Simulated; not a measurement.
Consider a periodic stack without vacuum, bcc Mo (1 1 0) on B12P2 (1 1 0) (film strained to the substrate, started from cuts of the bulks and a machine-learned relaxation; slabs B56P10 and Mo30, which can lie off the formulas): substrate slab B56P10, film Mo30, surface cells [[-1, -1], [1, 0]] and [[3, 1], [3, 3]], film strained by -3.7 and +0.4 %, outermost planes B/B and Mo/Mo as cut, which need not be the usual terminations and can put a slab off its formula. Its start:

```
Mo15B28P5
1.0
    5.25236     0.00000     0.00000
    1.58705     7.80971    -0.23309
    1.78856    -2.80434    25.40665
B P Mo
56 10 30
Direct
  0.70062   0.57053   0.05097
  0.89893   0.94105   0.05055
  0.12843   0.74151   0.05292
  0.46771   0.77172   0.05308
  0.94888   0.61095   0.09881
  0.57323   0.96001   0.03224
  0.04356   0.53423   0.03349
  0.59969   0.95059   0.09868
  0.13639   0.13510   0.17659
  0.33682   0.50114   0.17651
  0.39469   0.34171   0.12157
  0.62880   0.73344   0.11036
  0.90951   0.83869   0.11001
  0.13041   0.24214   0.12144
  0.57508   0.30616   0.17684
  0.89745   0.33083   0.17693
  0.40015   0.16738   0.21411
  0.06928   0.47050   0.14083
  0.43897   0.13178   0.14089
  0.03603   0.50489   0.21404
  0.57803   0.69403   0.29497
  0.77952   0.05708   0.29459
  0.83933   0.89850   0.23893
  0.07697   0.29369   0.23192
  0.34254   0.39501   0.23189
  0.57205   0.79928   0.23902
  0.01742   0.86273   0.29467
  0.34013   0.88837   0.29488
  0.84191   0.72479   0.33179
  0.51569   0.02634   0.25777
  0.87811   0.68894   0.25768
  0.47941   0.06217   0.33187
  0.02095   0.25002   0.41304
  0.22142   0.61608   0.41293
  0.28083   0.45744   0.35760
  0.51821   0.85263   0.35064
  0.78550   0.95188   0.35053
  0.01523   0.35612   0.35764
  0.46044   0.42033   0.41259
  0.78275   0.44500   0.41270
  0.28864   0.28064   0.44869
  0.95765   0.58376   0.37543
  0.32168   0.24624   0.37550
  0.91897   0.61933   0.44864
  0.45927   0.80977   0.53897
  0.65739   0.18042   0.53857
  0.72909   0.01760   0.47921
  0.96325   0.40943   0.46799
  0.22754   0.50901   0.46807
  0.44846   0.91230   0.47955
  0.89039   0.97921   0.53645
  0.22983   0.00942   0.53658
  0.78494   0.79083   0.55727
  0.40894   0.14006   0.49073
  0.75833   0.80042   0.49086
  0.31447   0.21671   0.55606
  0.56868   0.34383   0.05188
  0.02929   0.16757   0.05168
  0.04028   0.91593   0.17471
  0.43355   0.71922   0.17506
  0.48406   0.47467   0.29467
  0.87375   0.27641   0.29486
  0.92400   0.03199   0.41449
  0.31736   0.83534   0.41484
  0.32876   0.58327   0.53781
  0.78929   0.40706   0.53764
  0.06056   0.86593   0.60757
  0.98342   0.19878   0.60603
  0.52392   0.03049   0.60689
  0.01966   0.53374   0.60774
  0.49135   0.37540   0.61406
  0.54025   0.69478   0.61549
  0.21866   0.66558   0.70561
  0.22488   0.99890   0.70316
  0.73124   0.83266   0.70394
  0.21391   0.32917   0.70341
  0.72213   0.16304   0.70284
  0.72378   0.49679   0.70525
  0.42962   0.45864   0.79439
  0.42906   0.79146   0.79436
  0.92857   0.62518   0.79558
  0.42965   0.12565   0.79394
  0.92916   0.95937   0.79515
  0.92859   0.29219   0.79513
  0.63442   0.25401   0.88428
  0.63609   0.58773   0.88668
  0.14424   0.42163   0.88611
  0.62697   0.91811   0.88556
  0.13337   0.75188   0.88634
  0.13952   0.08522   0.88389
  0.81795   0.05593   0.97401
  0.86688   0.37534   0.97552
  0.33857   0.21697   0.98175
  0.83420   0.72026   0.98263
  0.37471   0.55196   0.98349
  0.29764   0.88482   0.98193
```

The start was prepared with a machine-learned potential, and the result is one local minimum, with the in-plane cell held and forces under 0.04 eV/Å; the film can end far from its bulk form.

Calculation: PBE (plane waves to 420 eV, PAW). Spin–orbit coupling is left out; the runs are not spin-polarised; PBE gaps are too small against experiment. Its k-point mesh 5×4×1, Fermi–Dirac width 0.05 eV.

Q: Predict the relaxed interface.

A: interface area: 41.0 Å²
period: 25.29 Å
heights between the nearest atoms of the two slabs at the two interfaces: 1.24 and 1.24 Å
B–Mo contacts across the interfaces within 1.22 times the sum of covalent radii: 38, mean 2.47 Å
Mo–P contacts across the interfaces within 1.22 times the sum of covalent radii: 14, mean 2.59 Å
